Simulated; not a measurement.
Start from ZrO2 (space group P4_2/nmc, No. 137; a = 3.5844 Å, c = 5.1771 Å).

The change: a hydrostatic pressure of 15 GPa.

Levels (PAW): PBEsol (420 eV, spin-orbit coupling left out); PBEsol+SOC (420 eV, spin-orbit coupling included).

The geometry is relaxed with PBEsol.

| Property | Result |
|---|---|
| PBEsol smallest direct gap | 4.14 eV |
| PBEsol gap character | indirect, line M–A → Γ |
| PBEsol band gap | 3.94 eV |

With PBEsol+SOC at the same geometry, the smallest direct gap drops by 0.01 eV, from 4.14 eV to 4.13 eV; the gap character stays indirect, from the line M–A (0.71 of the way to A) to Γ; the band gap is still 3.94 eV.

Single points use the geometry relaxed with PBEsol. The spin-orbit shifts are approximate. Load acts through the strain it causes; cell and atoms are relaxed under it. No phonon test of stability was made. No other phases were tried under pressure. This is not the structure that ZrO2 has at room temperature and ambient pressure.
